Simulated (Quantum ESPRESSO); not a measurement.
Worked example: self-consistent single point of Al₂CdS₄ (I-4, 7 atoms in the cell) in Quantum ESPRESSO.

Computed with PBEsol, GBRV 1.5 ultrasoft (PBESOL) pseudopotentials (plane waves; Quantum ESPRESSO).

The change in words: lattice scaled by 0.98. Reference geometry:
```
CELL_PARAMETERS angstrom
     -2.79486     2.79486     5.08607
      2.79486    -2.79486     5.08607
      2.79486     2.79486    -5.08607
ATOMIC_POSITIONS crystal
  Al 0.75000 0.25000 0.50000
  Al 0.50000 0.50000 0.00000
  Cd 0.00000 0.00000 0.00000
  S  0.60110 0.14559 0.01519
  S  0.85441 0.86960 0.45551
  S  0.13040 0.58591 0.98481
  S  0.41409 0.39890 0.54449
```

Reference input (self-consistent single point, DFT, PBEsol, plane waves, GBRV 1.5 ultrasoft (PBESOL) pseudopotentials): ecutwfc = 40 Ry; ecutrho = 200 Ry; occupations = fixed; potentials = {Al: al_pbesol_v1.uspp.F.UPF, Cd: cd_pbesol_v1.uspp.F.UPF, S: s_pbesol_v1.4.uspp.F.UPF}; K_POINTS = automatic 6 6 6 0 0 0; nbnd = 25; conv_thr = 1e-10 Ry. This run's input differs from it in these lines:

```diff
@@ -35,5 +35,5 @@
 CELL_PARAMETERS bohr
-  -5.281510508     5.281510508     9.611279351
-   5.281510508    -5.281510508     9.611279351
-   5.281510508     5.281510508    -9.611279351
+  -5.175880487     5.175880487     9.419054520
+   5.175880487    -5.175880487     9.419054520
+   5.175880487     5.175880487    -9.419054520
```

Output, abridged:

```
     Self-consistent Calculation

     iteration #  1     ecut=    40.00 Ry     beta= 0.70

     Threshold (ethr) on eigenvalues was too large:
     Diagonalizing with lowered threshold

     negative rho (up, down):  2.321E-02 0.000E+00

     total energy              =    -224.28486636 Ry
     estimated scf accuracy    <       0.21259821 Ry

     iteration #  2     ecut=    40.00 Ry     beta= 0.70

     negative rho (up, down):  2.353E-02 0.000E+00

     total energy              =    -224.33255548 Ry
     estimated scf accuracy    <       0.04199930 Ry

     iteration #  3     ecut=    40.00 Ry     beta= 0.70

     negative rho (up, down):  2.346E-02 0.000E+00

     total energy              =    -224.34043947 Ry
     estimated scf accuracy    <       0.00200853 Ry

   [... 6 blocks of this kind left out ...]

     iteration # 10     ecut=    40.00 Ry     beta= 0.70

     negative rho (up, down):  2.363E-02 0.000E+00

     total energy              =    -224.34121784 Ry
     estimated scf accuracy    <          9.4E-10 Ry

     iteration # 11     ecut=    40.00 Ry     beta= 0.70

     negative rho (up, down):  2.363E-02 0.000E+00
     End of self-consistent calculation

     highest occupied, lowest unoccupied level (ev):     4.4238    7.4023

!    total energy              =    -224.34121784 Ry
     estimated scf accuracy    <          4.9E-11 Ry

     convergence has been achieved in  11 iterations

     negative rho (up, down):  2.363E-02 0.000E+00

     Forces acting on atoms (cartesian axes, Ry/au):

     atom    1 type  1   force =     0.00000000    0.00000000    0.00000000
     atom    2 type  1   force =    -0.00000000    0.00000000   -0.00000000
     atom    3 type  2   force =     0.00000000    0.00000000    0.00000000
     atom    4 type  3   force =    -0.02020481   -0.00668723   -0.00682473
     atom    5 type  3   force =    -0.00668723    0.02020481    0.00682473
     atom    6 type  3   force =     0.02020481    0.00668723   -0.00682473
   [... lines left out ...]
     Total force =     0.044700     Total SCF correction =     0.000012
   [... lines left out ...]

     negative rho (up, down):  2.363E-02 0.000E+00
          total   stress  (Ry/bohr**3)                   (kbar)     P=       42.10
   0.00029239  -0.00000000   0.00000000           43.01       -0.00        0.00
  -0.00000000   0.00029239   0.00000000           -0.00       43.01        0.00
   0.00000000   0.00000000   0.00027377            0.00        0.00       40.27

   JOB DONE.
```

The run converged in 11 iterations. Against the reference run the free energy goes up by 14.7 meV/atom, the pressure goes from -0.57 to 4.21 GPa, the largest force goes from 0.172 to 0.575 eV/Å and the gap on the mesh goes from 2.686 to 2.979 eV.

The starting cell comes from a database of computed structures (which also holds hypothetical and non-ambient phases and stackings), without a prior relaxation at this level. For this run, on top of that: lattice scaled by 0.98. With a pressure of about 4 GPa the cell is away from its equilibrium volume at this level.

Cost on one core of a shared machine: roughly 60 s.
